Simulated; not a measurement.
Band offsets of InAs less AlAs at a (001) junction, both in the zinc blende type on the lattice of AlAs, plain interfaces, from a 6/6 superlattice relaxed at PBE. Every level ran on that geometry; hybrids on coarser meshes.

Levels used, each named beside its values: PBE (plane waves to 420 eV, PAW); HSE06 (plane waves to 420 eV, PAW); HSE06 with spin-orbit coupling (plane waves to 420 eV, PAW). Geometries and values that name no level are of the first. Values not marked SOC have no spin–orbit coupling; PBE gaps are too small against experiment. Its k-point mesh 8×8×1, Fermi–Dirac width 0.01 eV. HSE06 ran on meshes of its own (5×5×4, 5×5×3, 4×4×1, 4×4×3); its edges and gaps are taken over the mesh and over extra points off it, mostly where PBE has its edges.

```
level      valence offset (eV)  conduction offset (eV)  alignment
---------  -------------------  ----------------------  ---------
HSE06                    +0.89                   -1.11          –
HSE06+SOC                +0.89                   -1.07     type I
```

Task: Why is there no PBE row?

Result: PBE closes the gap, or all but closes it, in a layer or in the superlattice, so band counts don't tell its edges and its line-up can't be trusted.
